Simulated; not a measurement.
**Pressure series in K2S**

The parent structure is K2S in the anti-fluorite structure (space group Fm-3m, No. 225; a = 7.4620 Å).

Cell and atoms are relaxed at each pressure.

All numbers come from DFT with PBE, PAW potentials and a 420 eV plane-wave cutoff, spin-orbit coupling left out.

| P (GPa) | V (Å³/atom) |
|---|---|
| -1.99 | 40.306 |
| -1.00 | 36.873 |
| 0.30 | 34.086 |
| 0.70 | 33.423 |
| 1.52 | 32.262 |
| 3.00 | 30.570 |
| 5.01 | 28.832 |
| 7.50 | 27.195 |
| 10.00 | 25.909 |

A third-order Birch–Murnaghan fit to these points gives V₀ = 34.64 Å³/atom, B₀ = 18 GPa and B₀′ = 4.3. At pressure 10 GPa the volume is 74.8 % of V₀.

Between the base and pressure 1.5 GPa the gap moves from 2.32 eV to 2.50 eV, a mean slope of 120 meV/GPa.

Load acts through the strain it causes; cell and atoms are relaxed under it. Whether these cells are dynamically stable was not tested. Competing high-pressure phases were not computed.
